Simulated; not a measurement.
Start from TaSi2 (space group P6_222, No. 180).

```yaml
crystal:
  lattice:
    - [4.80388, 0.00000, 0.00000]
    - [-2.40194, 4.16029, 0.00000]
    - [0.00000, 0.00000, 6.60424]
  atoms:
    - { symbol: Ta, position: [0.50000, 0.00000, 0.00000] }
    - { symbol: Ta, position: [0.50000, 0.50000, 0.33333] }
    - { symbol: Ta, position: [0.00000, 0.50000, 0.66667] }
    - { symbol: Si, position: [0.15903, 0.31805, 0.00000] }
    - { symbol: Si, position: [0.84097, 0.15903, 0.33333] }
    - { symbol: Si, position: [0.68195, 0.84097, 0.66667] }
    - { symbol: Si, position: [0.84097, 0.68195, 0.00000] }
    - { symbol: Si, position: [0.15903, 0.84097, 0.33333] }
    - { symbol: Si, position: [0.31805, 0.15903, 0.66667] }
```

Cartesian axes are those of the cell as printed.

Calculations: PBE, PAW, 420 eV (scalar-relativistic without spin-orbit coupling), earlier PAW set.

For the base:

* **Pressure**: 0.0 GPa
* **Shortest interatomic distance**: 2.568 Å

It is then changed as follows: biaxial strain −1.05 %, plane normal [001], relaxed out of plane (Cartesian); in-plane vectors clamped, the third vector and the atoms free.

What happens to the pressure?

The pressure (mean of the normal stresses, compression positive) goes from zero to 3.0 GPa.

What happens to the shortest interatomic distance?

The shortest interatomic distance increases by 0.0021 Å, from 2.568 Å to 2.571 Å.

No phonon test of stability was made. All final runs are without spin polarisation. An odd electron count without spin: TaSi2.
